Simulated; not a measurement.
Band offset of AlAs/MgSe (110) on AlAs by the potential line-up, from a (110) superlattice of 7 layers of AlAs and 7 of MgSe (both in the zinc blende type), in-plane lattice that of AlAs; the cell holds Al7As7Mg7Se7 (MgSe held in this type, which need not be the stable form). Offsets are the edge of MgSe less that of AlAs.

Levels used, each named beside its values: PBE (plane waves to 420 eV, PAW); HSE06 (plane waves to 420 eV, PAW). Geometries and values that name no level are of the first. Spin–orbit coupling is left out; PBE gaps are too small against experiment. Its k-point mesh 6×4×1, Fermi–Dirac width 0.01 eV. HSE06 ran on meshes of its own (5×4×5); its edges and gaps are taken over the mesh and over extra points off it, mostly where PBE has its edges.

```json
[
 {"quantity (eV)": "valence edge over the bulk's mean potential (HSE06)", "AlAs": "0.611", "MgSe": "0.136"},
 {"quantity (eV)": "conduction edge over the same (HSE06)", "AlAs": "2.743", "MgSe": "3.503"}
]
```

In the superlattice the mean electrostatic potential energy in MgSe lies -0.846 eV against that in AlAs (PBE).

Task: Work out the offsets and the type of alignment.

Result: Valence: 0.136 − (0.611) + (-0.846) = -1.32 eV. Conduction: 3.503 − (2.743) + (-0.846) = -0.09 eV. The junction is type II (staggered).
